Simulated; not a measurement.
# A constructed model of the (0001) surface of hcp Ru, a layer of Rh in place of the second plane (bottom of the slab: a bare face, its two planes held)

These are PBE (plane waves to 420 eV, PAW) values and carry that method's errors.

Model: 6-atom slab, 10.7 Å thick at the start with caps and adatoms (thin: gaps and levels are the slab's own), 16x16x1 mesh, Fermi-Dirac 0.1 eV, dipole correction, 2 atoms held, the rest relaxed; held to the start's symmetry, so lower structures may exist; no spin, no spin-orbit, no U. In PBE it lies 0.16 eV a 1x1 cell over the lowest computed structure of the same composition (a layer of Rh in place of the third plane).

| Item | Value |
|---|---|
| work function of the top face | 5.24 eV |
| energy released by relaxation from the built start (planes next to the Rh layer set slightly closer than the other Ru planes, so not a bulk-cut surface) | 0.026 eV |
| cost | very roughly 110 core-seconds |
